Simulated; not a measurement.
C, response to strain

Start from C in the diamond structure (space group Fd-3m, No. 227).

```
CELL_PARAMETERS angstrom
      0.00000     1.76587     1.76587
      1.76587     0.00000     1.76587
      1.76587     1.76587     0.00000
ATOMIC_POSITIONS crystal
  C  0.00000 0.00000 0.00000
  C  0.25000 0.25000 0.25000
```

Cartesian axes are those of the cell as printed.

Strains are applied to the cell and any free atomic positions relax; under biaxial strain the out-of-plane vector relaxes too.

Calculations: LDA, PAW, 420 eV (spin-orbit coupling left out).

Notes on the quantities. in-plane stress: mean in-plane stress (compression positive). electron mass: taken at the lowest sampled k-point, which can lie slightly off the true band minimum. The step along k from 1.8 mₑ in the base to 1.6 mₑ at both −0.50 % and +0.50 % is numerical, not a response to strain, and changes of 0.1 mₑ between rows are not resolved.

```tsv
change	volume per atom	electron mass	in-plane stress
base	5.51 Å³	1.8 mₑ along k, 0.29 mₑ across (off the special points)	–
biaxial strain −3.00 %, plane normal [001], relaxed out of plane	5.22 Å³	1.6 mₑ along k, 0.29 mₑ across (off the special points)	+40.6 GPa
biaxial strain −2.00 %, plane normal [001], relaxed out of plane	5.32 Å³	1.6 mₑ along k, 0.29 mₑ across (off the special points)	+26.1 GPa
biaxial strain −1.00 %, plane normal [001], relaxed out of plane	5.41 Å³	1.6 mₑ along k, 0.29 mₑ across (off the special points)	+12.6 GPa
biaxial strain −0.50 %, plane normal [001], relaxed out of plane	5.46 Å³	1.6 mₑ along k, 0.29 mₑ across (off the special points)	+6.2 GPa
biaxial strain +0.50 %, plane normal [001], relaxed out of plane	5.55 Å³	1.6 mₑ along k, 0.29 mₑ across (off the special points)	(withheld)
biaxial strain +1.00 %, plane normal [001], relaxed out of plane	5.60 Å³	1.6 mₑ along k, 0.29 mₑ across (off the special points)	-11.7 GPa
biaxial strain +1.50 %, plane normal [001], relaxed out of plane	5.65 Å³	1.6 mₑ along k, 0.29 mₑ across (off the special points)	(withheld)
biaxial strain +2.00 %, plane normal [001], relaxed out of plane	5.70 Å³	1.5 mₑ along k, 0.29 mₑ across (off the special points)	-22.6 GPa
biaxial strain +2.50 %, plane normal [001], relaxed out of plane	5.75 Å³	1.5 mₑ along k, 0.29 mₑ across (off the special points)	-27.7 GPa
```

Q: Complete the table.

A: 
- biaxial strain +0.50 %, plane normal [001], relaxed out of plane, in-plane stress: -6.0 GPa
- biaxial strain +1.50 %, plane normal [001], relaxed out of plane, in-plane stress: -17.2 GPa

The levels and masses belong to the bands next to the band gap. Effective masses come from finite differences of ±0.01 Å⁻¹. Along k means along the line from Γ to the band edge. Whether these cells are dynamically stable was not tested. k-point labels follow each cell's own Brillouin zone.
